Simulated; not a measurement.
Base system: Be in the hcp (Mg type) structure (space group P6_3/mmc, No. 194; a = 2.263 Å, c = 3.566 Å; relaxed with 0.1 eV smearing). Axes: x lies along a and z along c of the hexagonal cell.

Calculations: unnamed code, PBE, PAW, cutoff 420 eV, scalar-relativistic without spin-orbit coupling.

Before the change:

| Quantity | Value |
|---|---|
| Shortest interatomic distance | 2.211 Å |
| Pressure | 0.0 GPa |
| Band gap | zero |

Perturbation: tensor shear ε_xz = +1.14 % (engineering shear γ = 0.0228); the atoms relax in the strained cell.

Question: Predict the new energy relative to the base.

Answer: The energy grows by 2.1 meV/atom.

Question: What happens to the shortest interatomic distance?

Answer: The shortest interatomic distance drops by 0.021 Å, from 2.211 Å to 2.190 Å.

Question: Predict the new pressure.

Answer: The pressure (mean of the normal stresses, compression positive) stays 0.0 GPa.

Question: What does the calculation give for the band gap after the change?

Answer: The band gap stays zero.

Whether these cells are dynamically stable was not tested.
